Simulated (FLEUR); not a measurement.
# Short convergence ladders for Y (P-3m1, 2 atoms in the cell)

```yaml
crystal:
  lattice:
    - [1.81953, -3.15151, 0.00000]
    - [1.81953, 3.15151, 0.00000]
    - [0.00000, 0.00000, 5.71281]
  atoms:
    - { symbol: Y, position: [0.33333, 0.66667, 0.25875] }
    - { symbol: Y, position: [0.66667, 0.33333, 0.75000] }
```

Base method: FLEUR with PBE, all-electron FLAPW (FLEUR), scalar-relativistic valence.

Base settings: Kmax = 3.8 1/bohr; GmaxXC = 11.4 1/bohr; xcFunctional = pbe; jspins = 1; l_soc = F; mode = hist; fermiSmearingEnergy = 0.00367493 Htr; mesh (inpgen div1-3) = 5 5 3; inpgen gamma flag = false; Gmax = 11.4 1/bohr.

**The k-point mesh at a smearing width of 0.02 eV**

In this ladder: fermiSmearingEnergy = 0.00073499 Htr. Moved along: kpt_gamma.

Only quantities that move along the ladder and can be compared are tabulated.

| kpt_div | free energy less the last step's (meV/atom) |
|---|---|
| 4 4 2 | 26.40 |
| 7 7 4 | -5.08 |
| 9 9 5 | 0.28 |
| 14 14 8 | -1.51 |
| 17 17 9 | 0.00 |

Coarsest kpt_div that holds the free energy within 2 meV/atom: not settled: the last two steps still differ by 1.5 meV/atom, over half the tolerance, so the ladder does not show it.

**The width of Fermi-Dirac smearing**

In this ladder: kpt_div = 8 8 5; kpt_gamma = true.

Narrow widths need finer meshes than wide ones, so the last steps can hold mesh noise.

Only quantities that move along the ladder and can be compared are tabulated; pressure and forces are left out, as mesh noise rules them at narrow widths.

```csv
fermiSmearingEnergy,free energy less the last step's (meV/atom),energy extrapolated to zero width less the last step's (meV/atom)
0.0367493 Htr,-2139.33,-286.14
0.0183747 Htr,-588.29,-47.74
0.0110248 Htr,-210.87,-22.89
0.00367493 Htr,0.00,0.00
```

Widest fermiSmearingEnergy that holds the energy extrapolated to zero width within 2 meV/atom: not settled: the last two steps still differ by 23 meV/atom, over half the tolerance, so the ladder does not show it.

Widest fermiSmearingEnergy that holds the free energy within 5 meV/atom: not settled: the last two steps still differ by 210 meV/atom, over half the tolerance, so the ladder does not show it.

The extrapolation to zero width removes most of the smearing's effect on the energy.

On the base run: the starting cell has typed, rounded lattice constants, without a prior relaxation at this level. Its lattice was rescaled by up to half a per cent. One atom was moved a little off its site on purpose. Values depend on the basis (sphere radii, cutoffs, local orbitals), which need not be converged.

Left out of this page: 2 runs of the series outside the window shown, repeating another row's setting, or not comparable.
